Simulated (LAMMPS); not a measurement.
Size series of Si (diamond structure), shape sphere, heated in steps.

Method: classical MD, pair style tersoff/mod/c, file Si.tersoff.modc, run in LAMMPS.

Problem. Order these cases (atoms: 87; 175; 705) by energy per atom above bulk at 0 K, before any heating, lowest first.

Solution. 705 (0.402 eV/atom), 175 (0.621 eV/atom), 87 (0.842 eV/atom)

Caution (2 of the 3 rows): the potential energy dips on heating as the particle rearranges, so its 0 K structure before heating is not the most stable one, and no melting point is read from the run.
